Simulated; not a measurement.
GeO2: pressure series

Take GeO2 in the rutile structure (space group P4_2/mnm, No. 136; a = 4.411 Å, c = 2.870 Å) as the base.

Cell and atoms are relaxed at each pressure.

Method: r2SCAN, PAW, 500 eV (scalar-relativistic without spin-orbit coupling).

```csv
case,band gap,hole mass,electron mass,shortest interatomic distance
base,2.51 eV,"1.7 mₑ along c, 1.1 mₑ across (at Γ)","0.23 mₑ along c, 0.28 mₑ across (at Γ)",1.877 Å
pressure −2 GPa,2.41 eV,"1.8 mₑ along c, 1.2 mₑ across (at Γ)","0.22 mₑ along c, 0.28 mₑ across (at Γ)",(withheld)
pressure −1 GPa,2.46 eV,"1.8 mₑ along c, 1.1 mₑ across (at Γ)","0.22 mₑ along c, 0.28 mₑ across (at Γ)",1.879 Å
pressure 1.8 GPa,2.61 eV,"1.7 mₑ along c, 1.1 mₑ across (at Γ)","0.23 mₑ along c, 0.29 mₑ across (at Γ)",1.875 Å
pressure 4.2 GPa,2.72 eV,"1.7 mₑ along c, 1.1 mₑ across (at Γ)","0.23 mₑ along c, 0.29 mₑ across (at Γ)",1.871 Å
pressure 9 GPa,2.96 eV,"1.6 mₑ along c, 1.1 mₑ across (at Γ)","0.24 mₑ along c, 0.31 mₑ across (at Γ)",(withheld)
pressure 18 GPa,3.37 eV,"1.5 mₑ along c, 1.1 mₑ across (at Γ)","0.26 mₑ along c, 0.33 mₑ across (at Γ)",1.850 Å
pressure 30 GPa,3.87 eV,"1.4 mₑ along c, 1.1 mₑ across (at Γ)","0.27 mₑ along c, 0.35 mₑ across (at Γ)",1.823 Å
pressure 45 GPa,4.45 eV,"1.4 mₑ along c, 1.1 mₑ across (at Γ)","0.29 mₑ along c, 0.36 mₑ across (at Γ)",1.795 Å
pressure 60 GPa,4.99 eV,"1.3 mₑ along c, 1.1 mₑ across (at Γ)","0.31 mₑ along c, 0.40 mₑ across (at Γ)",1.772 Å
```

Question: Fill in the withheld entries from the trend.

Answer: 
- pressure −2 GPa, shortest interatomic distance: 1.880 Å
- pressure 9 GPa, shortest interatomic distance: 1.864 Å

Load acts through the strain it causes; cell and atoms are relaxed under it. Masses are band curvatures over ±0.01 Å⁻¹ around the edge. No phonon test of stability was made. Competing high-pressure phases were not computed.
